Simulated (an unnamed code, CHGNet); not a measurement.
For SiO₂ (model structure, started from the tetragonal ZrO2 type, P4₂/nmc, No. 137, 6 atoms in the cell, but relaxed to separate SiO₂ layers stacked along c), the machine-learned potential CHGNet-r²SCAN (trained on r²SCAN data) gives:

| Quantity | Value |
|---|---|
| equilibrium lattice constant a | 2.825 Å |
| c axis length | 8.892 Å |

Task: What does r²SCAN+rVV10 (unnamed code, PAW) give for the same quantities?

Result: 
- lattice constant a: 2.827 Å (stays essentially unchanged)
- lattice parameter c: 7.833 Å (decreases by 12 %)

Changes are worked out from the printed values.

Unless a cell is named, each level is at its own relaxed cell (CHGNet-r²SCAN 11.83, r²SCAN+rVV10 10.43 Å³/atom).

Caveats: both levels give nearly the same layers, with each Si bonded to four O, so the difference in c is almost wholly in the weakly bound gap between layers; the cell moved over 20 % in volume from its start (CHGNet-r²SCAN). The unnamed code's density-functional and Hartree–Fock values are scalar-relativistic unless marked +SOC, with PAW data made under PBE.

A model structure was made by putting elements into a prototype or built by hand; it is no filed structure, need not be a known phase, and can be a saddle point held by its symmetry.
